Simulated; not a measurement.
Here is the system:

```
CELL_PARAMETERS angstrom
      3.65836     0.00000     0.00000
      0.00000     3.65836     0.00000
      1.82918    -1.82918     2.57293
ATOMIC_POSITIONS crystal
  Mg 0.50000 0.50000 0.00000
  S  0.00000 0.00000 0.00000
```

No spin polarisation.

Method: Kohn–Sham DFT with the PBE-D3(BJ) functional, run with PAW and 420 eV plane waves, no SOC. Γ-centred 11×11×11 mesh, Fermi–Dirac width 0.05 eV.

### Question
Estimate the valence-band top at Γ (three highest levels, from the VBM).

### Answer
0.00, 0.00, -0.02 eV.

### Question
What electron mass does the calculation give?

### Answer
0.52 mₑ along k, 0.30 mₑ across (at X).

### Question
What is the computed band gap?

### Answer
2.81 eV.

The cells carry an imposed strain or load. Masses are band curvatures over ±0.01 Å⁻¹ around the edge. Along k means along the line from Γ to the band edge. No phonon test of stability was made. The cell was made from MgS in the rock salt structure (space group Fm-3m, No. 225) by this change: biaxial strain +0.36 %, plane normal [001], relaxed out of plane.
